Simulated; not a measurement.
Consider a periodic stack without vacuum, fcc La (0 0 1) on monoclinic HfO2 (1 0 0) (film strained to the substrate, started from cuts of the bulks and a machine-learned relaxation; slabs Hf12O24 and La8, which can lie off the formulas): substrate slab Hf12O24, film La8, surface cells [[0, 1], [-1, 0]] and [[0, -1], [2, 1]], film strained by -1.4 and +1.3 %, outermost planes O/O and La/La as cut, which need not be the usual terminations and can put a slab off its formula. Its start:

```yaml
crystal:
  lattice:
    - [5.35245, 0.00000, -0.01803]
    - [0.00000, 5.21201, 0.04164]
    - [0.80237, 1.94991, 26.61803]
  atoms:
    - { symbol: Hf, position: [0.33146, 0.48982, 0.17591] }
    - { symbol: Hf, position: [0.03046, 0.47740, 0.07184] }
    - { symbol: Hf, position: [0.53050, 0.01679, 0.07188] }
    - { symbol: Hf, position: [0.83141, 0.91673, 0.17590] }
    - { symbol: O, position: [0.51203, 0.79427, 0.13851] }
    - { symbol: O, position: [0.84222, 0.15472, 0.10920] }
    - { symbol: O, position: [0.34196, 0.30731, 0.10923] }
    - { symbol: O, position: [0.01192, 0.64315, 0.13855] }
    - { symbol: O, position: [0.56959, 0.19701, 0.20874] }
    - { symbol: O, position: [0.78007, 0.74816, 0.03940] }
    - { symbol: O, position: [0.27966, 0.77289, 0.03956] }
    - { symbol: O, position: [0.06961, 0.18212, 0.20874] }
    - { symbol: Hf, position: [0.14911, 0.41223, 0.36618] }
    - { symbol: Hf, position: [0.83607, 0.37909, 0.26200] }
    - { symbol: Hf, position: [0.33603, 0.95592, 0.26200] }
    - { symbol: Hf, position: [0.64902, 0.83607, 0.36616] }
    - { symbol: O, position: [0.32821, 0.71827, 0.32759] }
    - { symbol: O, position: [0.65547, 0.07441, 0.30067] }
    - { symbol: O, position: [0.15562, 0.22866, 0.30063] }
    - { symbol: O, position: [0.82821, 0.56215, 0.32760] }
    - { symbol: O, position: [0.38623, 0.11484, 0.39904] }
    - { symbol: O, position: [0.59870, 0.67567, 0.22917] }
    - { symbol: O, position: [0.09870, 0.68657, 0.22916] }
    - { symbol: O, position: [0.88640, 0.10599, 0.39898] }
    - { symbol: Hf, position: [0.97806, 0.31490, 0.55601] }
    - { symbol: Hf, position: [0.65975, 0.30180, 0.45216] }
    - { symbol: Hf, position: [0.15976, 0.87434, 0.45226] }
    - { symbol: Hf, position: [0.47832, 0.77316, 0.55581] }
    - { symbol: O, position: [0.15356, 0.64178, 0.51978] }
    - { symbol: O, position: [0.48672, 0.99191, 0.48893] }
    - { symbol: O, position: [0.98670, 0.15343, 0.48898] }
    - { symbol: O, position: [0.65405, 0.47779, 0.51955] }
    - { symbol: O, position: [0.23983, 0.05790, 0.58750] }
    - { symbol: O, position: [0.41862, 0.59217, 0.41944] }
    - { symbol: O, position: [0.91873, 0.61160, 0.41945] }
    - { symbol: O, position: [0.73972, 0.00417, 0.58758] }
    - { symbol: La, position: [0.05628, 0.17344, 0.76363] }
    - { symbol: La, position: [0.55707, 0.66920, 0.76313] }
    - { symbol: La, position: [0.50036, 0.22923, 0.65316] }
    - { symbol: La, position: [0.00028, 0.76875, 0.65177] }
    - { symbol: La, position: [0.03458, 0.02353, 0.97484] }
    - { symbol: La, position: [0.53498, 0.56256, 0.97353] }
    - { symbol: La, position: [0.56127, 0.11519, 0.86400] }
    - { symbol: La, position: [0.06169, 0.60891, 0.86385] }
```

The start was prepared with a machine-learned potential, and the result is one local minimum, with the in-plane cell held and forces under 0.04 eV/Å; the film can end far from its bulk form.

All values below come from PBE (plane waves to 420 eV, PAW). No spin–orbit coupling; the runs are not spin-polarised; PBE gaps are too small against experiment. Its k-point mesh 5×5×1, Fermi–Dirac width 0.05 eV.

### Question
Predict the relaxed interface.

### Answer
- period = 26.41 Å
- heights between the nearest atoms of the two slabs at the two interfaces = 1.60 and 1.60 Å
- Hf–La contacts across the interfaces within 1.22 times the sum of covalent radii = 16, mean 3.62 Å
- La–O contacts across the interfaces within 1.22 times the sum of covalent radii = 8, mean 2.41 Å
